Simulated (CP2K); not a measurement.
Worked example: relaxation of the atoms of rock-salt NaI (2 atoms in the cell; Fm-3m, lowered to I4mm at the start by moving one atom) in CP2K.

Method of the run: CP2K 2026.2 with LDA (Pade form), GPW, DZVP-MOLOPT-SR-GTH basis, GTH-PADE potentials (GTH_POTENTIALS).

The change in words: one atom moved by 0.15 angstrom; EXTRAPOLATION: default → USE_GUESS; MAX_FORCE: default → 4E-4; RMS_FORCE: default → 3E-4. Reference geometry:
```
CELL_PARAMETERS angstrom
      4.58871     0.00000     0.00000
      2.29435     3.97394     0.00000
      2.29435     1.32465     3.74666
ATOMIC_POSITIONS crystal
  Na 0.00000 0.00000 0.00000
  I  0.50000 0.50000 0.50000
```

Reference input (self-consistent single point, DFT LDA (Pade form), GPW, DZVP-MOLOPT-SR-GTH basis, GTH-PADE potentials (GTH_POTENTIALS)): CUTOFF = 950 Ry; REL_CUTOFF = 50 Ry; SMEAR/METHOD = FERMI_DIRAC; ELECTRONIC_TEMPERATURE = 116.05 K; KPOINTS/SCHEME = MONKHORST-PACK 3 3 3; XC_FUNCTIONAL = PADE; Na/BASIS_SET = DZVP-MOLOPT-SR-GTH-q9; Na/POTENTIAL = GTH-PADE-q9; I/BASIS_SET = DZVP-MOLOPT-SR-GTH-q7; I/POTENTIAL = GTH-PADE-q7; METHOD = GPW; EPS_DEFAULT = 1e-10. This run's input differs from it in these lines:

```diff
@@ -2,3 +2,3 @@
   PROJECT nai
-  RUN_TYPE ENERGY_FORCE
+  RUN_TYPE GEO_OPT
   PRINT_LEVEL MEDIUM
@@ -14,2 +14,3 @@
       EPS_DEFAULT 1E-10
+      EXTRAPOLATION USE_GUESS
     &END QS
@@ -69,3 +70,3 @@
     &COORD
-      Na       0.00000000     0.00000000     0.00000000
+      Na       0.10606794     0.06123836    -0.08660412
       I        4.58870600     2.64929050     1.87333150
@@ -88,2 +89,18 @@
 &END FORCE_EVAL
+&MOTION
+  &GEO_OPT
+    OPTIMIZER BFGS
+    MAX_ITER 60
+    MAX_FORCE 4E-4
+    RMS_FORCE 3E-4
+  &END GEO_OPT
+  &PRINT
+    &CELL ON
+    &END CELL
+    &RESTART OFF
+    &END RESTART
+    &RESTART_HISTORY OFF
+    &END RESTART_HISTORY
+  &END PRINT
+&END MOTION
```

Output, abridged:

```
 SCF WAVEFUNCTION OPTIMIZATION

  Step     Update method      Time    Convergence         Total energy    Change
     1 NoMix/Diag. 0.20E+00      -     2.02132356       -59.3418768487 -5.93E+01
     2 Broy./Diag. 0.20E+00      -     0.00795216       -59.1168835677  2.25E-01
     3 Broy./Diag. 0.20E+00      -     0.04486750       -59.3348178598 -2.18E-01
     4 Broy./Diag. 0.20E+00      -     0.00524053       -59.4009898324 -6.62E-02
     5 Broy./Diag. 0.20E+00      -     0.00426373       -59.3542369991  4.68E-02
     6 Broy./Diag. 0.20E+00      -     0.00062953       -59.3476411299  6.60E-03
   [... 5 lines left out ...]
    12 Broy./Diag. 0.20E+00      -     0.00000114       -59.3486685908 -1.42E-05
    13 Broy./Diag. 0.20E+00      -     0.00000028       -59.3486714779 -2.89E-06
    14 Broy./Diag. 0.20E+00      -     0.00000012       -59.3486713000  1.78E-07
    15 Broy./Diag. 0.20E+00      -     0.00000003       -59.3486712534  4.66E-08
  *** SCF run converged in    15 steps ***

  Overlap energy of the core charge distribution:               0.00000000000000
  Self energy of the core charge distribution:               -151.62595057845951
  Core Hamiltonian energy:                                     38.99492895548026
  Hartree energy:                                              62.52264981735267
  Exchange-correlation energy:                                 -9.24029944777700
  Electronic entropic energy:                                  -0.00000000000000
  Fermi energy:                                                 0.12975699296197

  Total energy:                                               -59.34867125340357
  Total energy (extrapolated to T->0):                        -59.34867125340357

                     Mulliken Population Analysis

   [... lines left out ...]
  Fermi energy:                                                 0.12971501097819
  Total energy:                                               -59.34877752699391
  Fermi energy:                                                 0.12964189033631
  Total energy:                                               -59.34899854990529
 ***                    GEOMETRY OPTIMIZATION COMPLETED                      ***
  Fermi energy:                                                 0.12964189033631
  Total energy:                                               -59.34899854990529
   [... lines left out ...]
                     Mulliken Population Analysis

 #  Atom  Element  Kind  Atomic population                           Net charge
       1     Na       1          8.592985                              0.407015
       2     I        2          7.407015                             -0.407015
 # Total charge                             16.000000                 -0.000000

 ENERGY| Total FORCE_EVAL ( QS ) energy [hartree]            -59.348998549905289
```

The run converged. 

Summary of the result:
```
Quantity                                                 Result
------------------------------------------------  -------------
Free energy E − TS                                -1614.9685 eV
Top of the valence band (on the code's own zero)        0.59 eV
Gap on the k-point mesh                                 3.31 eV
Pressure                                              -1.23 GPa
Largest force (vector length)                        0.010 eV/Å
Relaxation steps                                             15
```

The starting cell has typed, rounded lattice constants, without a prior relaxation at this level. Its lattice was rescaled by up to half a per cent. For this run, on top of that: one atom moved by 0.15 angstrom. Spin-orbit coupling is off. Values carry the incompleteness of an atom-centred basis.

Cost on one core of a shared machine: roughly 4 min.
